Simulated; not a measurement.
## PbI₂ (R-3m, No. 166, 6 atoms in the cell; start mp-540789)

All values below come from r²SCAN (PAW).

Run with plane-wave cutoff 560 eV, 8×8×8 k mesh, Fermi–Dirac smearing 0.01 eV, scalar-relativistic PAW data made under PBE.

Cell (relaxed at this level):

PbI2 has the trigonal space group R-3m, hexagonal axes (No. 166), Pearson symbol hR6. Cell: a = 4.6256 Å, b = 4.6256 Å, c = 43.9971 Å, α = 90.00°, β = 90.00°, γ = 120.00°. Pb1 on 3a is surrounded by 6 I at 3.256 Å (octahedral). Pb2 on 3b has 6 I at 3.256 Å (octahedral). I1 on 6c is coordinated by 3 Pb at 3.256 Å (trigonal pyramidal). I2 on 6c is surrounded by 3 Pb at 3.256 Å (trigonal pyramidal). (Neighbours: up to the widest gap in distance over summed covalent radii, below 1.35, at either atom; cation-cation and far metal-metal contacts left out.)
(The calculation used a cell of 6 atoms; values per cell refer to that cell.)

```yaml
band_gap: 2.78 eV (on the SCF k mesh)
```

Note: the relaxation could not lower the start's symmetry, so the cell can be a saddle point above a distorted one; the cell has widely spaced layers and the level no dispersion term, so their spacing and the moduli can rest on weak binding.

Spin–orbit coupling is not included; with these elements it can move the gap by several tenths of an eV or more.

Computed values are for the static lattice.

Computing time: about 4 core-minutes (a rough figure).

A start named mp-… is a Materials Project structure, which need not be a measured phase.
